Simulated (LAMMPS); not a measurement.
Symmetric tilt boundaries about [1-10] in C (diamond structure) at 0 K, each the lowest of many starting structures.

Method: classical force field (static), pair style gw, file SiC.gw, run in LAMMPS.

```csv
rotation (°),energy,Σ,excess volume,plane
38.9,1.34 J/m²,9,(withheld),(114)
70.5,1.40 J/m²,3,0.23 Å,(112)
109,(withheld),3,0.03 Å,(111)
```

### Question
Some entries are withheld; supply them.

### Answer

- 38.9, excess volume: 0.17 Å
- 109, energy: 0.000 J/m²

Caution: the potential SiC.gw is made for SiC, not for the elements. It gives diamond a lattice constant of 3.86 Å, well above the measured one.

The (111) twin costs nothing here because the potential sees only nearest neighbours, whose arrangement is the same as in the bulk; real diamond's twin has a small positive energy. Its excess volume of 0.03 Å is a numerical residue, and the other excess volumes may be off by about as much.

Caution: for some boundaries under three starts reached the lowest energy, so a lower structure may have been missed.
